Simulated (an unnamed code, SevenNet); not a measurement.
For AuI (P4₂/ncm, No. 138), the machine-learned potential SevenNet-0 (trained on PBE and PBE+U data) gives:

- lattice parameter a = 4.658 Å
- lattice parameter c = 14.974 Å

Q: What does r²SCAN (unnamed code, PAW) give for the same quantities?

A: 
- lattice constant a: 4.382 Å (falls by 5.9 %)
- lattice parameter c: 14.408 Å (drops by 3.8 %)

Changes are worked out from the printed values.

Unless a cell is named, each level is at its own relaxed cell (SevenNet-0 40.61, r²SCAN 34.58 Å³/atom).

Levels without +SOC leave out spin–orbit coupling, which shifts energies and cells of such heavy elements.

The unnamed code's density-functional and Hartree–Fock values are scalar-relativistic unless marked +SOC, with PAW data made under PBE.
